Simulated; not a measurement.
The reference is CsSnBr3 in the cubic perovskite structure (space group Pm-3m, No. 221).

```
CELL_PARAMETERS angstrom
      5.89624     0.00000     0.00000
      0.00000     5.89624     0.00000
      0.00000     0.00000     5.89624
ATOMIC_POSITIONS crystal
  Cs 0.00000 0.00000 0.00000
  Sn 0.50000 0.50000 0.50000
  Br 0.00000 0.50000 0.50000
  Br 0.50000 0.50000 0.00000
  Br 0.50000 0.00000 0.50000
```

Levels (PAW, earlier PAW set): PBE (420 eV, no spin-orbit coupling); PBE+SOC (420 eV, noncollinear with spin-orbit coupling).

The geometry is relaxed with PBE.

| Property | Value |
|---|---|
| PBE band gap | 0.65 eV |
| PBE width of the top valence band | 2.65 eV |
| PBE hole mass | 0.069 mₑ (at R) |

With PBE+SOC at the same geometry, the band gap falls by 0.358 eV (0.65 eV → 0.30 eV); the width of the top valence band decreases by 0.13 eV, from 2.65 eV to 2.52 eV; the electron mass amounts to 0.076 mₑ (at R); the hole mass goes from 0.069 mₑ (at R) to 0.054 mₑ (at R).

Single points use the geometry relaxed with PBE. Differences between runs with and without spin-orbit coupling are approximate. Effective masses come from finite differences of ±0.01 Å⁻¹. Whether these cells are dynamically stable was not tested. Many cubic perovskites are stable only at high temperature; tilts and polar distortions were not tested. A zero or small gap of CsSnBr3 can be the functional's error rather than a property of the material.
